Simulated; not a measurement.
Br on the 1x1 (100) surface of rock-salt TiC (cut with top plane C + Ti), one in a 1x1 cell, started at the site 'bridge C-Ti (span 2.2 Å)'

Host crystal: rock-salt TiC, a metal or without a clear band gap (PBE).

Level of theory: PBE (plane waves to 420 eV, PAW).

Set-up: 9 atoms, 6.6 Å thick at the start under the adsorbate (thin: gaps and levels are the slab's own); mesh 10x10x1; 0.1 eV smearing; dipole correction on; 4 atoms held, the rest relaxed; held to the start's symmetry, so lower structures may exist; no spin, no spin-orbit, no U, no dispersion correction. At the end it is bonded to Ti. In PBE it is, or lies within 0.03 eV of, the lowest of the starts that converged.

```json
{
 "adsorption energy against ½ Br2(g)": "-0.27 eV",
 "work_function_of_the_top_face": "5.84 eV",
 "change_of_the_work_function": "1.39 eV",
 "change_of_the_step_from_the_bottom_to_the_top_vacuum_level_against_the_clean_slab": "1.33 eV",
 "energy_released_by_relaxation": "0.45 eV",
 "height of the binding atom over the mean of the host atoms within 0.3 Å of the top one": "2.726 Å",
 "nearest_host_atoms_of_the_binding_atom": "Ti at 2.72 Å (directly below Br), then C at 3.49 Å",
 "largest_move_of_a_host_atom": "0.09 Å",
 "note": "in the relaxation the adsorbate left its starting site by 1.1 Å",
 "cost": "very roughly 4 core-minutes"
}
```

A negative adsorption energy means that the adsorbate is more stable on the surface than in its reference.
